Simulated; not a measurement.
Start from Cu3N (space group Pm-3m, No. 221; a = 3.7649 Å).

The other end (x = 1) is Cu$_{3}$Sb in the anti-ReO3 type structure (space group Pm-3m, No. 221; a model cell, its experimental status unchecked): 28.70 Å³/atom, gap 0.97 eV; this end may not be an ambient phase.

Level of theory: PBEsol, scalar-relativistic without spin-orbit coupling.

Base values:

```
Item      Result
--------  ------
Band gap    zero
```

Perturbation: a fraction x = 0.5 of the N sites is given to Sb, ordered in a cell of 8 atoms (starting symmetry Fm-3m) and fully relaxed.

Tabulated Pauling electronegativity and covalent radius: N 3.04, 0.71 Å; Sb 2.05, 1.39 Å.

Starting cell:

```yaml
crystal:
  lattice:
    - [-4.38094, -4.38094, 0.00000]
    - [-4.38094, 0.00000, -4.38094]
    - [0.00000, -4.38094, -4.38094]
  atoms:
    - { symbol: Sb, position: [0.00000, 0.00000, 0.00000] }
    - { symbol: N, position: [0.50000, 0.50000, 0.50000] }
    - { symbol: Cu, position: [0.75000, 0.75000, 0.25000] }
    - { symbol: Cu, position: [0.25000, 0.25000, 0.75000] }
    - { symbol: Cu, position: [0.25000, 0.75000, 0.75000] }
    - { symbol: Cu, position: [0.75000, 0.25000, 0.25000] }
    - { symbol: Cu, position: [0.75000, 0.25000, 0.75000] }
    - { symbol: Cu, position: [0.25000, 0.75000, 0.25000] }
```

Question: Predict the new gap character.

Answer: The gap character (in this cell's own zone, which can be folded) comes out as direct at X.

Question: What happens to the band gap?

Answer: The band gap goes from zero to 0.88 eV.

Question: What does the calculation give for the mean first-shell distances after the change?

Answer: The mean first-shell distances comes out as N–Cu 1.879 Å (end compound 1.882 Å), Sb–Cu 2.435 Å (end compound 2.430 Å).

Question: What does the calculation give for the mixing energy after the change?

Answer: The mixing energy comes out as +0.02 eV/atom (to 0.01 eV only: unlike meshes or grids) (against an end that may be hypothetical).

Each cell is one ordered arrangement of few atoms, which overstates ordering effects compared with a random alloy. Spin-orbit coupling, missing from the scalar runs, can matter with Sb. No phonon test of stability was made. The final runs are not spin-polarised. Gaps under 0.05 eV, about the width of the smearing, are given as zero. A zero or small gap of Cu3N can be the functional's error rather than a property of the material. Labels are those of the standard path for the cell's own space group.
